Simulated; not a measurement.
Base system: CdGeAs2 in the chalcopyrite structure (space group I-42d, No. 122; a = 5.942 Å, c = 11.312 Å). Axes: x, y, z lie along a, b, c of the conventional cell.

Method: PBEsol, PAW, cutoff 420 eV, no spin-orbit coupling.

The change: the cell is scaled by 0.9700 in all directions, atoms relaxed at fixed cell.

Predict the stress tensor and what it implies for the stiffness.

Stress of the strained cell less that of the base (GPa, compression positive):
```
   6.97    0.00    0.00
   0.00    6.97    0.00
   0.00    0.00    6.66
```

Then B = −ΔP/(ΔV/V₀) with ΔV/V₀ = -0.0873 gives secant stiffness values (nonlinear terms included at this strain): B (at held cell shape, above the free-shape value) ≈ 79 GPa.

As a check, the harmonic strain energy −½ V₀ Δσ:ε is 48 meV/atom; the computed energy rise is 43 meV/atom.

No phonon test of stability was made.
